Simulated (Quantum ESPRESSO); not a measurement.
Output of a Quantum ESPRESSO run (abridged):

```
     Message from routine setup:
     using ibrav=0 with symmetry is DISCOURAGED, use correct ibrav instead
     G-vector sticks info
     --------------------
     sticks:   dense  smooth     PW     G-vecs:    dense   smooth      PW
     Sum        1147     913    271                25509    18149    2975

     bravais-lattice index     =            0
     lattice parameter (alat)  =       9.0984  a.u.
     unit-cell volume          =     532.5822 (a.u.)^3
     number of atoms/cell      =            3
     number of atomic types    =            2
     number of electrons       =        24.00
     number of Kohn-Sham states=           16
     kinetic-energy cutoff     =      40.0000  Ry
     charge density cutoff     =     200.0000  Ry
     scf convergence threshold =      1.0E-09
     mixing beta               =       0.3000
     number of iterations used =            8  plain     mixing
     Exchange-correlation= SLA  PW   PSX  PSC
                           (   1   4  10   8   0   0   0)

     crystal axes: (cart. coord. in units of alat)
               a(1) = (   0.000000   0.707107   0.707107 )
               a(2) = (   0.707107   0.000000   0.707107 )
               a(3) = (   0.707107   0.707107   0.000000 )

     reciprocal axes: (cart. coord. in units 2 pi/alat)
               b(1) = ( -0.707107  0.707107  0.707107 )
               b(2) = (  0.707107 -0.707107  0.707107 )
               b(3) = (  0.707107  0.707107 -0.707107 )

     ./na_pbesol_v1.5.uspp.F.UPF
     Pseudo is Ultrasoft, Zval =  9.0
     Using radial grid of  819 points,  5 beta functions with:
     Q(r) pseudized with  8 coefficients,  rinner =    1.250   1.250   1.250
                                                       1.250   1.250

     ./se_pbesol_v1.uspp.F.UPF
     Pseudo is Ultrasoft + core correction, Zval =  6.0
     Using radial grid of  877 points,  6 beta functions with:
     Q(r) pseudized with  8 coefficients,  rinner =    1.300   1.300   1.300
                                                       1.300   1.300

     atomic species   valence    mass     pseudopotential
     Na                9.00    22.98980     Na( 1.00)
     Se                6.00    78.97100     Se( 1.00)

     48 Sym. Ops., with inversion, found

   Cartesian axes

     site n.     atom                  positions (alat units)
         1        Na     tau(   1) = (   0.3535534   0.3535534   0.3535534  )
         2        Na     tau(   2) = (   1.0606602   1.0606602   1.0606602  )
         3        Se     tau(   3) = (   0.0000000   0.0000000   0.0000000  )

     number of k points=    29  Marzari-Vanderbilt smearing, width (Ry)=  0.0073
                       cart. coord. in units 2pi/alat
        k(    1) = (   0.0000000   0.0000000   0.0000000), wk =   0.0039062
        k(    2) = (   0.0883883   0.0883883  -0.0883883), wk =   0.0312500
        k(    3) = (   0.1767767   0.1767767  -0.1767767), wk =   0.0312500
   [... 26 lines left out ...]

     Dense  grid:    25509 G-vectors     FFT dimensions: (  45,  45,  45)

     Smooth grid:    18149 G-vectors     FFT dimensions: (  40,  40,  40)

     Initial potential from superposition of free atoms

     starting charge      23.9871, renormalised to      24.0000

     Self-consistent Calculation

     iteration #  1     ecut=    40.00 Ry     beta= 0.30
     Davidson diagonalization with overlap
     ethr =  1.00E-02,  avg # of iterations =  4.8

     Threshold (ethr) on eigenvalues was too large:
     Diagonalizing with lowered threshold

     Davidson diagonalization with overlap
     ethr =  5.59E-04,  avg # of iterations =  1.6

     total energy              =    -233.85354958 Ry
     estimated scf accuracy    <       0.13124280 Ry

     iteration #  2     ecut=    40.00 Ry     beta= 0.30
     Davidson diagonalization with overlap
     ethr =  5.47E-04,  avg # of iterations =  2.0

     total energy              =    -233.85884931 Ry
     estimated scf accuracy    <       0.01984767 Ry

     iteration #  3     ecut=    40.00 Ry     beta= 0.30
     Davidson diagonalization with overlap
     ethr =  8.27E-05,  avg # of iterations =  3.1

     total energy              =    -233.86121131 Ry
     estimated scf accuracy    <       0.00286702 Ry

   [... 5 blocks of this kind left out ...]

     iteration #  9     ecut=    40.00 Ry     beta= 0.30
     Davidson diagonalization with overlap
     ethr =  4.80E-10,  avg # of iterations =  2.0

     total energy              =    -233.86135893 Ry
     estimated scf accuracy    <       0.00000002 Ry

     iteration # 10     ecut=    40.00 Ry     beta= 0.30
     Davidson diagonalization with overlap
     ethr =  9.68E-11,  avg # of iterations =  2.0

     End of self-consistent calculation

          k = 0.0000 0.0000 0.0000 (  2229 PWs)   bands (ev):

   -48.5652 -48.5580 -20.6746 -20.6746 -20.6746 -20.6368 -20.6368 -20.6368
    -8.8575   1.7359   1.7359   1.7359   3.6881   8.7126   8.7126   8.7126

          k = 0.0884 0.0884-0.0884 (  2256 PWs)   bands (ev):

   -48.5649 -48.5583 -20.6737 -20.6733 -20.6733 -20.6389 -20.6383 -20.6383
    -8.8296   1.3023   1.7109   1.7109   4.2167   8.5142   8.8165   8.8165

   [... 27 blocks of this kind left out ...]

     the Fermi energy is     2.2483 ev

!    total energy              =    -233.86135899 Ry
     estimated scf accuracy    <          5.9E-10 Ry
     smearing contrib. (-TS)   =       0.00000000 Ry
     internal energy E=F+TS    =    -233.86135899 Ry

     The total energy is F=E-TS. E is the sum of the following terms:
     one-electron contribution =    -166.81142976 Ry
     hartree contribution      =      88.40708494 Ry
     xc contribution           =     -57.72301258 Ry
     ewald contribution        =     -97.73400159 Ry

     convergence has been achieved in  10 iterations

     Forces acting on atoms (cartesian axes, Ry/au):

     atom    1 type  1   force =     0.00000000   -0.00000000    0.00000000
   [... zero for the other atoms too ...]

     Total force =     0.000000     Total SCF correction =     0.000000

          total   stress  (Ry/bohr**3)                   (kbar)     P=       -3.18
  -0.00002159  -0.00000000  -0.00000000           -3.18       -0.00       -0.00
  -0.00000000  -0.00002159  -0.00000000           -0.00       -3.18       -0.00
  -0.00000000  -0.00000000  -0.00002159           -0.00       -0.00       -3.18

   JOB DONE.
```

**Question.** Write an input that gives this output.

**Answer.** Other spellings and defaults could give the same log, and not every line can be read from it. The input that was run (DFT, PBEsol, plane waves, GBRV 1.5 ultrasoft (PBESOL) pseudopotentials):

```fortran
&CONTROL
 calculation = 'scf',
 prefix = 'scf',
 outdir = './tmp',
 pseudo_dir = './',
 tprnfor = .true.,
 tstress = .true.,
/
&SYSTEM
 ibrav = 0,
 nat = 3,
 ntyp = 2,
 ecutwfc = 40,
 ecutrho = 200,
 occupations = 'smearing',
 smearing = 'marzari-vanderbilt',
 degauss = 0.0073499,
/
&ELECTRONS
 conv_thr = 1.0d-9,
 mixing_beta = 0.3,
/
ATOMIC_SPECIES
Na    22.9898  na_pbesol_v1.5.uspp.F.UPF
Se    78.9710  se_pbesol_v1.uspp.F.UPF
CELL_PARAMETERS {bohr}
   0.0000000000     6.4335725913     6.4335725913
   6.4335725913     0.0000000000     6.4335725913
   6.4335725913     6.4335725913     0.0000000000
ATOMIC_POSITIONS {crystal}
Na    0.2500000000    0.2500000000    0.2500000000
Na    0.7500000000    0.7500000000    0.7500000000
Se    0.0000000000    0.0000000000    0.0000000000
K_POINTS {automatic}
8 8 8  0 0 0
```

The starting cell comes from a database of published, mostly measured structures (it also holds non-ambient and calculated ones), without a prior relaxation at this level.
